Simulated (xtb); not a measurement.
xtb 6.7.1, GFN2-xTB: Ta(NMe2)4(SH) (C[N](C)[Ta]([SH])([N](C)C)([N](C)C)[N](C)C), 39 atoms. The geometry is a generated start, not checked to be a minimum at this level.

| Item | Result |
|---|---|
| run flags | --grad |
| method | GFN2-xTB |
| --acc | 1 (default) |
| --etemp (K) | 300 (default) |
| basis functions | 93 |
| valence electrons | 88 |

Charge 0 and multiplicity 1 are set for this test and not shown to be the ground state.

One run each on 1 thread. Values of broydamp tried: 0.02, 0.05, 0.1, 0.2, 0.4 (default), 0.6, 0.8, 1.

Predict the course of the SCC iterations along this series.

Fewest SCC iterations: 0.4 (default) with 14. The count rises to 25 at 0.02. All converge to one solution.

| broydamp | SCC iterations | end |
|---|---|---|
| 0.02 | 25 | same solution |
| 0.05 | 21 | same solution |
| 0.1 | 18 | same solution |
| 0.2 | 16 | same solution |
| 0.4 (default) | 14 | same solution |
| 0.6 | 16 | same solution |
| 0.8 | 16 | same solution |
| 1 | 18 | same solution |
